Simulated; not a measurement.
Strongest site found for F on several surfaces, against ½ F2(g).

Host crystals: corundum, with a band gap; monoclinic HfO2, with a band gap; cubic SrTiO3, with a band gap (PBE, scalar-relativistic without spin-orbit coupling).

The numbers are results of PBE (plane waves to 420 eV, PAW), not measurements.

Counted are starts at which the adsorbate stayed whole and on top. Thin slabs; no dispersion, zero-point or thermal terms; negative values mean binding. A star marks a polymorph or high-symmetry phase that is not the 0 K ground state.

```
surface, area an adsorbate                    bonded to  E_ads (eV)  shortest bond to the host (Å)
--------------------------------------------  ---------  ----------  -----------------------------
cubic SrTiO3* (100) (2 O + Ti on top), 15 Å²         Ti       -1.92                           1.75
monoclinic HfO2 (100) (2 O on top), 28 Å²            Hf       -1.81                           1.91
bcc Mo (110), 14 Å²                                3 Mo         [?]                           2.14
corundum (0001) (Al on top), 20 Å²                   Al       -2.24                           1.65
bcc Ta (110), 8 Å²                                 3 Ta       -4.52                           2.17
fcc Pt (111), 7 Å²                                   Pt         [?]                           1.91
fcc Ir (111), 26 Å²                                  Ir       -2.21                           1.96
fcc Ag (111), 15 Å²                                3 Ag       -2.24                           2.20
```

### Question
Some entries are withheld; supply them.

### Answer

- bcc Mo (110), 14 Å², E_ads (eV): -3.89
- fcc Pt (111), 7 Å², E_ads (eV): -1.58
